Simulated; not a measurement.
An input (DFT with PBE, PAW potentials and a 420 eV plane-wave cutoff, no spin-orbit coupling):

Input:
```yaml
crystal:
  lattice:
    - [0, 5.5060325504, 5.5060325504]
    - [5.5060325504, 0, 5.5060325504]
    - [5.5060325504, 5.5060325504, 0]
  atoms:
    - { symbol: P, position: [0.373095185, 0.3795093168, 0.3709421922], spin: 0 }
    - { symbol: P, position: [0.3747253008, 0.3820644491, 0.8695743792], spin: 0 }
    - { symbol: P, position: [0.3764026416, 0.8759714072, 0.3749983301], spin: 0 }
    - { symbol: P, position: [0.3765922935, 0.873796013, 0.8740122322], spin: 0 }
    - { symbol: P, position: [0.8764115099, 0.3727388993, 0.3757606055], spin: 0.5 }
    - { symbol: P, position: [0.8728254183, 0.3772111325, 0.8750138068], spin: 0.5 }
    - { symbol: P, position: [0.8736472139, 0.8772097694, 0.3747126704], spin: 0.5 }
    - { symbol: P, position: [0.8790701998, 0.8762409777, 0.8717697068], spin: 0 }
    - { symbol: Ga, position: [-0.0048190584, -0.0010149656, 0.0027412246], spin: 0.5 }
    - { symbol: Ga, position: [-0.0014855977, -0.0016746278, 0.4964043358], spin: 0.5 }
    - { symbol: Ga, position: [-0.0008982406, 0.5044317594, -0.0005326374], spin: 0.5 }
    - { symbol: Ga, position: [-0.0008449685, 0.4986919144, 0.5043247999], spin: 0 }
    - { symbol: Ga, position: [0.4981515255, 0.001175638, 0.0021878181], spin: 0 }
    - { symbol: Ga, position: [0.4979195881, 0.0063334182, 0.4982330061], spin: 0 }
    - { symbol: Ga, position: [0.5058825085, 0.5057792864, -0.0060894315], spin: 0 }
    - { symbol: Ga, position: [0.4976965054, 0.5018628816, 0.4998004081], spin: 0 }
    - { symbol: P, position: [-0.0060384831, 0.1706232636, 0.1705876087], spin: 0.5 }
basis: { ecutwfc: 420, ecutrho_ratio: 4, xc_grid: 2, fft_grid_basis: typed }
kpoints: { mp_grid: { grid: [4, 4, 4] } }
hamiltonian:
  xc: pbe
  dispersion: none
  pseudopotentials: { kind: paw }
magnetization: { spin_polarized: true }
scf: { occupations: { method: fermi_dirac, width: 0.01 } }
relax: { f_tol: 0.02, max_steps: 45 }
output: { forces: true, stress: true }
checkpoint: { write: state.ck, write_every: 1000 }
```

Problem. Which set-up lines will the program print for symmetry, k-points, plane waves at Γ and bands?

Solution. Space group P1 (ITA 1) with 1 operations, k-points 36 of 64, 6423 plane waves at Γ, 94 bands.

Problem. And the final pressure?

Solution. 3.8 GPa (compression positive).

The magnetic state is the one reached from the starting moments; lower states were not searched for. The supercell is small and neutral, with no finite-size correction: defects see their images. Starting moments died away in a run here; a magnetic solution may still exist.
